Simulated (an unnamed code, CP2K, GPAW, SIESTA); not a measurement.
## a (100) slab of CdS (cut from a parent of space group no. 186; 8 atoms in the cell) computed with different codes at matched settings

Band-structure calculation.

```
CELL_PARAMETERS angstrom
      4.16884     0.00000     0.00000
      0.00000     6.77962     0.00000
      0.00000     0.00000    18.81380
ATOMIC_POSITIONS crystal
  Cd 0.82203 0.49123 0.43575
  Cd 0.32820 0.01404 0.37295
  Cd 0.31621 0.50352 0.63079
  Cd 0.82389 0.00230 0.56644
  S  0.81505 0.87140 0.43393
  S  0.31256 0.36929 0.37205
  S  0.31181 0.87431 0.62335
  S  0.84168 0.38191 0.56476
```

Shared settings, as the unnamed code writes them: kpoints.mp_grid.grid = 3 2 1; scf.occupations.method = fermi_dirac; scf.occupations.width = 0.1 eV. Potentials and cutoffs stand in the table.

```json
[
 {"code": "SIESTA", "model": "GGA PBE, numerical atomic orbitals DZP, PseudoDojo PBE standard norm-conserving potentials (rewritten from UPF to PSML)", "gap along the path (eV)": "1.13", "smallest direct gap (eV)": "1.13", "cutoff": "grid 350 Ry"},
 {"code": "GPAW", "model": "PBE, GPAW PAW datasets PBE (gpaw-data 1.0.1)", "gap along the path (eV)": "0.94", "smallest direct gap (eV)": "0.94", "cutoff": "600 eV"},
 {"code": "unnamed code", "model": "PBE, PAW files", "gap along the path (eV)": "0.96", "smallest direct gap (eV)": "0.96", "cutoff": "default"},
 {"code": "CP2K", "model": "PBE, GPW, DZVP-MOLOPT-SR-GTH basis, GTH-PBE potentials (GTH_POTENTIALS)", "gap along the path (eV)": "0.99", "smallest direct gap (eV)": "0.99", "cutoff": "grid 500 Ry"}
]
```

On the unnamed code's run: spin polarisation is off, though cut faces can carry moments; a gap of a slab can lie between surface states.

The spread over the programs that give each value: gap along the path within 0.19 eV; smallest direct gap within 0.19 eV.

SIESTA and CP2K use small atom-centred bases, whose incompleteness enters pressures, forces and empty levels differently from a plane-wave cutoff.

In the gap along the path, SIESTA stands apart from the plane-wave programs.

The starting cell comes from a database of computed structures (which also holds hypothetical and non-ambient phases and stackings), without a prior relaxation at this level. The slab is cut from that crystal, and its faces are unrelaxed. Its atoms were displaced at random.

Left out of this page: Quantum ESPRESSO (not drawn, or without a comparable value).

Keys are those of the unnamed code.
